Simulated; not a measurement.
Starting geometry of a relaxation of a model of amorphous Si30N44Hf3, as a machine-learned potential (CHGNet) left it. It is a model cell: composition and starting density were chosen by hand, and all elements were melted together.

```
CELL_PARAMETERS angstrom
      9.54683     0.00000     0.00000
      0.00000     9.54683     0.00000
      0.00000     0.00000     9.54683
ATOMIC_POSITIONS crystal
  Si 0.42108 0.43217 0.31114
  Si 0.40288 0.23691 0.89904
  Si 0.88236 0.17025 0.87557
  Si 0.19970 0.91712 0.56138
  Si 0.70101 0.12092 0.46736
  Si 0.70989 0.36287 0.35953
  Si 0.39478 0.82021 0.24797
  Si 0.65636 0.17030 0.12286
  Si 0.90100 0.95003 0.64072
  Si 0.99414 0.41436 0.35625
  Si 0.81243 0.91714 0.27529
  Si 0.50937 0.85624 0.57580
  Si 0.27566 0.43274 0.70960
  Si 0.87691 0.37269 0.63234
  Si 0.02614 0.64923 0.59203
  Si 0.66082 0.36647 0.85479
  Si 0.38420 0.14118 0.19546
  Si 0.58511 0.88616 0.05886
  Si 0.10156 0.79052 0.07738
  Si 0.13565 0.17282 0.71604
  Si 0.60332 0.67574 0.30475
  Si 0.34602 0.86414 0.85318
  Si 0.60851 0.05725 0.76450
  Si 0.15818 0.07329 0.98778
  Si 0.84704 0.74177 0.10802
  Si 0.23033 0.57437 0.23286
  Si 0.27931 0.62306 0.54296
  Si 0.23615 0.21729 0.44742
  Si 0.49283 0.62450 0.76134
  Si 0.40377 0.53392 0.97849
  N  0.50993 0.95458 0.89172
  N  0.90840 0.77013 0.66015
  N  0.34543 0.87714 0.66499
  N  0.08330 0.48357 0.21692
  N  0.97815 0.26463 0.74430
  N  0.48311 0.77624 0.41234
  N  0.57222 0.51841 0.89760
  N  0.78570 0.45655 0.76103
  N  0.15739 0.56421 0.68290
  N  0.84500 0.40396 0.25309
  N  0.96960 0.88114 0.17462
  N  0.44730 0.97501 0.18865
  N  0.72734 0.78120 0.98407
  N  0.36580 0.49232 0.14645
  N  0.79700 0.03889 0.77273
  N  0.75852 0.27050 0.98665
  N  0.60293 0.74076 0.68363
  N  0.75917 0.28758 0.52142
  N  0.31886 0.39933 0.88149
  N  0.48615 0.21788 0.06500
  N  0.41165 0.53144 0.63324
  N  0.94852 0.49927 0.51368
  N  0.65396 0.20175 0.30433
  N  0.37374 0.68791 0.88494
  N  0.77496 0.73677 0.28093
  N  0.21509 0.12341 0.14671
  N  0.97920 0.65294 0.02222
  N  0.99815 0.15546 0.00897
  N  0.15103 0.75202 0.50143
  N  0.58812 0.49607 0.34811
  N  0.29625 0.53208 0.39171
  N  0.07176 0.00965 0.65637
  N  0.18310 0.89321 0.95067
  N  0.58642 0.02470 0.58019
  N  0.22800 0.03294 0.42665
  N  0.37498 0.25916 0.33904
  N  0.22904 0.75084 0.20181
  N  0.84368 0.99794 0.44254
  N  0.24488 0.27695 0.61661
  N  0.55363 0.23141 0.79065
  N  0.06755 0.25555 0.38894
  N  0.71512 0.99950 0.13923
  N  0.52072 0.73117 0.15203
  N  0.25703 0.13513 0.85154
  Hf 0.94873 0.41394 0.06600
  Hf 0.77342 0.67620 0.80636
  Hf 0.06439 0.06633 0.28172
```

The numbers are results of PBE, scalar-relativistic without spin-orbit coupling (plane waves to 420 eV, PAW), not measurements. Sampling: the zone centre alone; Fermi-Dirac width 0.02 eV; no spin polarisation. The cell may change its shape at fixed volume.

Bonds are counted up to Si-Si 2.60 Å, Si-N 2.16 Å, Si-Hf 2.89 Å, N-N 1.70 Å, N-Hf 2.71 Å, Hf-Hf 3.34 Å. Two cations that share two anions don't count as bonded, nor two that share one unless they lie closer than Si-Si 2.38 Å, Si-Hf 2.81 Å, Hf-Hf 3.25 Å.

Problem. What does the relaxation do?

Solution. The energy falls by 14 meV/atom in 13 steps, and the largest force component goes from 0.77 to 0.016 eV/Å. The run converged. Stress components of up to 0.5 GPa stay. Mean coordination at one set of cut-offs (metal atoms count anions alone where O, N, F or Cl are present): Si 4.03 to 4.03, N 3.09 to 3.09, Hf 5.00 to 5.00.

Problem. How do the atoms move (Å, apart from the cell's own change and a common shift)?

Solution. 
```csv
atom,dx,dy,dz
N34,0.09,-0.16,-0.12
Hf76,-0.08,0.03,-0.15
N61,-0.09,-0.09,0.07
N35,0.01,0.05,0.13
Hf75,0.06,0.05,-0.10
N42,-0.09,-0.03,-0.08
N58,-0.02,-0.12,0.03
Si30,0.09,0.04,0.07
N44,0.09,-0.03,0.07
N67,-0.01,-0.11,-0.04
Si26,0.01,-0.11,-0.01
N69,-0.07,0.05,0.07
Si1,0.03,-0.02,0.10
N72,-0.09,-0.02,0.05
Si13,-0.04,0.05,0.08
N49,0.02,0.03,0.09
Si20,-0.03,0.03,0.09
N66,0.04,-0.03,0.08
Si6,0.06,0.07,-0.02
N45,-0.03,0.05,-0.07
N40,0.06,0.05,-0.05
Si7,-0.05,-0.04,-0.07
N39,0.01,0.08,0.04
N36,-0.08,-0.02,-0.03
Si3,-0.03,-0.05,0.06
Si25,0.03,-0.03,-0.07
N55,-0.07,0.00,-0.04
N73,-0.01,-0.03,-0.07
N47,-0.04,0.00,-0.06
N48,0.07,0.02,0.00
N52,0.07,0.02,0.00
N43,0.04,-0.03,-0.05
Hf77,0.01,-0.01,0.07
N56,-0.01,0.04,0.06
N71,-0.01,-0.03,0.06
N57,0.04,-0.05,-0.02
Si18,0.03,-0.05,-0.04
N53,0.01,0.07,-0.01
N62,-0.01,0.03,0.06
Si14,0.06,0.02,0.01
Si28,0.00,0.05,0.04
N68,-0.01,0.04,-0.04
Si17,-0.04,-0.03,0.04
Si12,-0.04,0.03,-0.04
Si9,0.02,0.03,-0.04
Si10,0.04,-0.02,-0.04
N59,0.00,0.05,-0.03
N54,0.04,0.02,0.03
Si5,0.03,0.04,-0.02
Si19,0.00,-0.05,0.00
Si27,-0.01,0.04,0.03
Si21,-0.03,0.00,-0.05
N38,0.04,0.03,0.02
N64,0.02,-0.01,-0.05
Si15,0.04,0.04,0.00
Si22,0.01,0.02,0.05
N41,-0.03,-0.03,-0.01
N31,0.03,-0.03,-0.03
N32,0.00,0.02,-0.04
Si24,0.00,-0.01,0.05
Si29,-0.03,-0.02,-0.04
N51,-0.04,-0.01,-0.01
Si8,-0.04,0.01,-0.01
N46,-0.03,-0.02,-0.02
Si4,0.00,0.02,0.04
Si11,-0.03,-0.02,-0.01
N65,-0.01,0.03,0.02
N37,-0.02,0.00,-0.03
N74,0.01,0.00,0.03
Si23,0.00,0.01,-0.03
N50,-0.01,-0.01,0.02
Si2,0.00,0.02,0.02
N63,0.02,0.00,0.02
Si16,0.00,0.01,-0.02
N70,-0.01,0.01,-0.01
N60,0.01,0.00,-0.01
N33,0.00,0.01,0.00
```
